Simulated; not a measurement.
**Mg3Sb2: response to strain**

The reference is Mg3Sb2 (space group P-3m1, No. 164).

```xyz
5
Lattice="4.5685 0.0000 0.0000 -2.2843 3.9565 0.0000 0.0000 0.0000 7.2499" Properties=species:S:1:pos:R:3 pbc="T T T"
Sb     0.0000     2.6376     1.6582
Sb     2.2843     1.3188     5.5918
Mg     0.0000     0.0000     0.0000
Mg     0.0000     2.6376     4.5932
Mg     2.2843     1.3188     2.6567
```

Cartesian axes are those of the cell as printed. The biaxial runs use a mirrored setting of this cell, so k = (0, 0.417, -0.286) in their rows and k = (0, 0.417, 0.286) in the isotropic rows are the same valley. Band edges are read on a Γ-centred 12 × 12 × 7 mesh; the true conduction-band minimum can lie between its points, with a somewhat smaller gap.

Strains are applied to the cell and any free atomic positions relax; under biaxial strain the out-of-plane vector relaxes too.

Method: r2SCAN (PAW, without spin-orbit coupling), earlier PAW set.

```csv
change,band gap,width of the top valence band,shortest interatomic distance,gap character
base,0.61 eV,2.59 eV,2.820 Å,"indirect, Γ → K"
"biaxial strain +1.88 %, plane normal [001], relaxed out of plane",0.45 eV,2.61 eV,2.854 Å,"indirect, Γ → k = (0, 0.417, -0.286) in the run's primitive reciprocal basis"
"biaxial strain +2.38 %, plane normal [001], relaxed out of plane",(withheld),2.61 eV,(withheld),"indirect, Γ → k = (0, 0.417, -0.286) in the run's primitive reciprocal basis"
"biaxial strain +4.31 %, plane normal [001], relaxed out of plane",0.24 eV,2.58 eV,2.900 Å,"indirect, Γ → k = (0, 0.417, -0.286) in the run's primitive reciprocal basis"
"biaxial strain +4.32 %, plane normal [001], relaxed out of plane",0.24 eV,2.58 eV,2.900 Å,"indirect, Γ → k = (0, 0.417, -0.286) in the run's primitive reciprocal basis"
isotropic strain +0.65 %,0.63 eV,2.53 eV,2.835 Å,"indirect, Γ → K"
isotropic strain +2.12 %,0.58 eV,2.39 eV,2.869 Å,"indirect, Γ → k = (0, 0.417, 0.286) in the run's primitive reciprocal basis"
isotropic strain +5.68 %,0.46 eV,2.06 eV,2.951 Å,"indirect, Γ → k = (0, 0.417, 0.286) in the run's primitive reciprocal basis"
```

Problem. What belongs in the blanks?

Solution. 
- biaxial strain +2.38 %, plane normal [001], relaxed out of plane, band gap: 0.41 eV
- biaxial strain +2.38 %, plane normal [001], relaxed out of plane, shortest interatomic distance: 2.863 Å

Spin-orbit coupling, missing from the scalar runs, can matter with Sb. Whether these cells are dynamically stable was not tested. The zero or small gap of Mg3Sb2 under biaxial strain +4.31 %, plane normal [001], relaxed out of plane and Mg3Sb2 under biaxial strain +4.32 %, plane normal [001], relaxed out of plane can change with the level of theory.
